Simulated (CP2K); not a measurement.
A self-consistent single point of HfO₂ (P4_2/nmc, 6 atoms in the cell) with CP2K.

Method of the run: PBE, GPW, DZVP-MOLOPT-SR-GTH basis, GTH-PBE potentials (GTH_POTENTIALS) (CP2K).

The change in words: lattice scaled by 0.98. Reference geometry:
```yaml
crystal:
  lattice:
    - [3.52493, 0.00000, 0.00000]
    - [0.00000, 3.52493, 0.00000]
    - [0.00000, 0.00000, 5.12376]
  atoms:
    - { symbol: Hf, position: [0.50000, 0.50000, 0.50000] }
    - { symbol: Hf, position: [0.00000, 0.00000, 0.00000] }
    - { symbol: O, position: [0.00000, 0.50000, 0.69721] }
    - { symbol: O, position: [0.00000, 0.50000, 0.19721] }
    - { symbol: O, position: [0.50000, 0.00000, 0.80279] }
    - { symbol: O, position: [0.50000, 0.00000, 0.30279] }
```

Reference input (self-consistent single point, DFT PBE, GPW, DZVP-MOLOPT-SR-GTH basis, GTH-PBE potentials (GTH_POTENTIALS)): CUTOFF = 500 Ry; REL_CUTOFF = 50 Ry; SMEAR/METHOD = FERMI_DIRAC; ELECTRONIC_TEMPERATURE = 116.05 K; KPOINTS/SCHEME = MONKHORST-PACK 8 8 5; GAMMA_CENTERED = T; XC_FUNCTIONAL = PBE; Hf/BASIS_SET = DZVP-MOLOPT-SR-GTH-q12; Hf/POTENTIAL = GTH-PBE-q12; O/BASIS_SET = DZVP-MOLOPT-SR-GTH-q6; O/POTENTIAL = GTH-PBE-q6; METHOD = GPW. This run's input differs from it in these lines:

```diff
@@ -64,5 +64,5 @@
     &CELL
-      A 3.52493000 0.00000000 0.00000000
-      B 0.00000000 3.52493000 0.00000000
-      C 0.00000000 0.00000000 5.12376200
+      A 3.45443100 0.00000000 0.00000000
+      B 0.00000000 3.45443100 0.00000000
+      C 0.00000000 0.00000000 5.02128700
       PERIODIC XYZ
```

The program printed (abridged):

```
 SCF WAVEFUNCTION OPTIMIZATION

  Step     Update method      Time    Convergence         Total energy    Change
     1 NoMix/Diag. 0.20E+00      -     1.82983887      -163.7414857426 -1.64E+02
     2 Broy./Diag. 0.20E+00      -     0.14083092      -156.1637466504  7.58E+00
     3 Broy./Diag. 0.20E+00      -     0.23254144      -160.6935789304 -4.53E+00
     4 Broy./Diag. 0.20E+00      -     0.03722563      -163.8925208303 -3.20E+00
     5 Broy./Diag. 0.20E+00      -     0.04766651      -162.6995246873  1.19E+00
     6 Broy./Diag. 0.20E+00      -     0.00439640      -163.1244103412 -4.25E-01
   [... 5 lines left out ...]
    12 Broy./Diag. 0.20E+00      -     0.00000809      -163.1100919949  3.73E-05
    13 Broy./Diag. 0.20E+00      -     0.00000306      -163.1100414705  5.05E-05
    14 Broy./Diag. 0.20E+00      -     0.00000115      -163.1100372242  4.25E-06
    15 Broy./Diag. 0.20E+00      -     0.00000015      -163.1100403619 -3.14E-06
  *** SCF run converged in    15 steps ***

  Overlap energy of the core charge distribution:               0.00000011366662
  Self energy of the core charge distribution:               -311.18214979970423
  Core Hamiltonian energy:                                     79.60818486295983
  Hartree energy:                                              95.19569662521134
  Exchange-correlation energy:                                -26.73177216403593
  Electronic entropic energy:                                  -0.00000000000000
  Fermi energy:                                                 0.39252406408667

  Total energy:                                              -163.11004036190241
  Total energy (extrapolated to T->0):                       -163.11004036190241

                     Mulliken Population Analysis

   [... lines left out ...]

 STRESS| Analytical stress tensor [bar]
 STRESS|                        x                   y                   z
 STRESS|      x        3.07997225404E+05   3.70440946460E-06  -1.44951741376E-05
 STRESS|      y        3.70440946460E-06   3.07997251513E+05  -9.58617229528E-06
 STRESS|      z       -1.44951741376E-05  -9.58617229528E-06   2.71336212669E+05
 STRESS| 1/3 Trace                                             2.95776896529E+05
```

The run converged in 15 iterations. Against the reference run the free energy goes up by 75.1 meV/atom, the pressure goes from 9.96 to 29.58 GPa, the largest force goes from 0.050 to 0.430 eV/Å and the gap on the mesh goes from 4.877 to 5.055 eV.

The starting cell comes from a database of computed structures (which also holds hypothetical and non-ambient phases and stackings), without a prior relaxation at this level. Its lattice was rescaled by a random factor within 2.5 % of one. For this run, on top of that: lattice scaled by 0.98. Spin-orbit coupling is off. Values carry the incompleteness of an atom-centred basis. With a pressure of about 30 GPa the cell is away from its equilibrium volume at this level.

Cost on one core of a shared machine: roughly 2 min.
